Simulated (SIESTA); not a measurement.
SIESTA 5.4.2, DFT, PBE, numerical atomic orbitals DZP, PseudoDojo PBE standard norm-conserving (rewritten from UPF to PSML): fcc Cu, 4 atoms. Basis and mesh were picked for this test and aren't claimed converged.

```yaml
cell: 3.62, 3.62, 3.62 Å; 90, 90, 90°
task: scf
k mesh: 12×12×12
PAO.BasisSize: DZP
PAO.EnergyShift: 0.01 Ry
MeshCutoff: 300 Ry
ElectronicTemperature: 1000 K
MaxSCFIterations: 200
SCF.Mixer.Method: Pulay
SCF.Mixer.Weight: 0.1
SCF.Mixer.History: 6
SCF.DM.Tolerance: 0.0001
Diag.ParallelOverK: false
SolutionMethod: diagon (default)
Diag.Algorithm: Divide-and-Conquer (default)
SCF.Mix: Hamiltonian (default)
SCF.H.Tolerance: 0.001 eV (default)
SCF.Mixer.Variant: stable (default)
k-points: 948
basis_orbitals: 76
electrons: 76
real_space_mesh: 40×40×40
```

Machine: one whole node, Intel Xeon 6 (Granite Rapids), 96 cores on 1 socket, 2 hardware threads a core, 3 L3 cache groups, 3 NUMA nodes.

Wall times, medians of two to five repeats, each run alone on the node (launch to exit). Unless noted, each process is bound to its own block of adjacent cores. Build: conda-forge: Open MPI, OpenBLAS, ScaLAPACK, ELSI, no OpenMP. Other compilers and libraries give other times. Scratch files lie in a memory file system.

Started as
```bash
OMP_NUM_THREADS=1 mpirun -np 16 siesta input.fdf
```
(16 ranks, Diag.Algorithm = Divide-and-Conquer (default), NumberOfEigenStates = all (default)) it takes 48 s and 10 SCF iterations.

**Question.** What happens to the run time with Diag.Algorithm = MRRR, NumberOfEigenStates = -10?

**Answer.** About 32 s (2 runs within 1 %), against 48 s: 1.5× as fast on these runs. But another run of the starting setup, set aside as disturbed, took only 39 s, so much of this gain may be run-to-run scatter and not the solver's doing. The largest move is in solving for the density matrix (compute_dm): 47 s to 31 s. The standard eigenproblem (diag3) goes from 33 s to 20 s, most of the change. What the program resolved moves too: dense solver from D&C to MRRR. SCF iterations go from 10 to 8, which by itself saves part of the time and needn't come from the new settings. Change in the result: energy equal as printed, pressure under 0.001 GPa.
